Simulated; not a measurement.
Consider WS2 in the 2H-MoS2 type structure (space group P6_3/mmc, No. 194; a = 3.1149 Å, c = 11.7733 Å; layered, stacked along the Cartesian z axis).

The change: Mo takes the place of W on all its sites; the structure is relaxed again.

Levels (PAW, earlier PAW set): PBEsol-D3(BJ) (420 eV, scalar-relativistic without spin-orbit coupling); r2SCAN (500 eV, without spin-orbit coupling).

The geometry is relaxed with PBEsol-D3(BJ).

| Property | Result |
|---|---|
| PBEsol-D3(BJ) gap character | indirect, Γ → K–Γ (44 % along) |
| PBEsol-D3(BJ) band gap | 0.52 eV |
| PBEsol-D3(BJ) smallest direct gap | 1.79 eV |

What does r2SCAN give at this geometry for the gap character, band gap and smallest direct gap?

The gap character stays indirect, Γ → K–Γ (44 % along); the band gap rises by 0.153 eV, from 0.52 eV to 0.68 eV; the smallest direct gap rises by 0.12 eV to 1.91 eV.

Single points use the geometry relaxed with PBEsol-D3(BJ). Whether these cells are dynamically stable was not tested.
